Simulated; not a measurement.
Starting structure for the (21-31) surface of TiB2 in its 1x1 cell (cut with top plane B + Ti, bottom plane B + Ti), outermost plane spacing 0.16 Å in the ideal cut.

```yaml
crystal:
  lattice:
    - [4.42526, 0.00000, 0.00000]
    - [0.76906, 6.11395, 0.00000]
    - [0.00000, 0.00000, 27.00000]
  atoms:
    - { symbol: B, position: [0.51069, 0.93851, 0.30092] }
    - { symbol: Ti, position: [0.41282, 0.32621, 0.30677] }
    - { symbol: B, position: [0.31496, 0.71391, 0.31263] }
    - { symbol: B, position: [0.92351, 0.26472, 0.33605] }
    - { symbol: Ti, position: [0.82565, 0.65242, 0.34190] }
    - { symbol: B, position: [0.72779, 0.04012, 0.34776] }
    - { symbol: B, position: [0.33634, 0.59092, 0.37118] }
    - { symbol: Ti, position: [0.23847, 0.97863, 0.37704] }
    - { symbol: B, position: [0.14061, 0.36633, 0.38289] }
    - { symbol: B, position: [0.74916, 0.91713, 0.40631] }
    - { symbol: Ti, position: [0.65130, 0.30484, 0.41217] }
    - { symbol: B, position: [0.55343, 0.69254, 0.41802] }
    - { symbol: B, position: [0.16198, 0.24334, 0.44145] }
    - { symbol: Ti, position: [0.06412, 0.63104, 0.44730] }
    - { symbol: B, position: [0.96626, 0.01875, 0.45316] }
    - { symbol: B, position: [0.57481, 0.56955, 0.47658] }
    - { symbol: Ti, position: [0.47694, 0.95725, 0.48243] }
    - { symbol: B, position: [0.37908, 0.34495, 0.48829] }
    - { symbol: B, position: [0.98763, 0.89576, 0.51171] }
    - { symbol: Ti, position: [0.88977, 0.28346, 0.51757] }
    - { symbol: B, position: [0.79191, 0.67116, 0.52342] }
    - { symbol: B, position: [0.40046, 0.22197, 0.54684] }
    - { symbol: Ti, position: [0.30259, 0.60967, 0.55270] }
    - { symbol: B, position: [0.20473, 0.99737, 0.55855] }
    - { symbol: B, position: [0.81328, 0.54818, 0.58198] }
    - { symbol: Ti, position: [0.71542, 0.93588, 0.58783] }
    - { symbol: B, position: [0.61755, 0.32358, 0.59369] }
    - { symbol: B, position: [0.22610, 0.87439, 0.61711] }
    - { symbol: Ti, position: [0.12824, 0.26209, 0.62296] }
    - { symbol: B, position: [0.03038, 0.64979, 0.62882] }
    - { symbol: B, position: [0.63893, 0.20060, 0.65224] }
    - { symbol: Ti, position: [0.54107, 0.58830, 0.65810] }
    - { symbol: B, position: [0.44320, 0.97600, 0.66395] }
    - { symbol: B, position: [0.05175, 0.52680, 0.68737] }
    - { symbol: Ti, position: [0.95389, 0.91451, 0.69323] }
    - { symbol: B, position: [0.85603, 0.30221, 0.69908] }
```

Method: PBE (plane waves to 420 eV, PAW).

Slab: 36 atoms, B24Ti12, 10.8 Å thick at the start; k 9x6x1, smearing 0.1 eV, dipole-corrected; all atoms relaxed; start symmetry kept, larger cells not searched; no spin, no spin-orbit, no U.

Which atoms move most when this structure relaxes, how far, and what energy is gained?

the energy falls by 0.73 eV. Moves over a fifth of the largest (Å, atoms counted from 1):

```tsv
atom	Δx	Δy	Δz
B1	-0.07	-0.09	0.16
B36	0.07	0.09	-0.16
Ti2	-0.01	0.01	0.09
B6	0.00	0.02	-0.09
B31	0.00	-0.02	0.09
Ti35	0.01	-0.01	-0.09
B4	-0.04	0.05	0.01
B33	0.04	-0.05	-0.01
B3	0.05	-0.04	0.01
B34	-0.05	0.04	-0.01
```

Path of the relaxation:

| step | E − E_final (eV) | largest force component (eV/Å) |
|---|---|---|
| 1 | 0.733 | 1.533 |
| 2 | 0.193 | 0.830 |
| 3 | 0.035 | 0.451 |
| 5 | 0.001 | 0.041 |
| 6 | 0.000 | 0.012 |
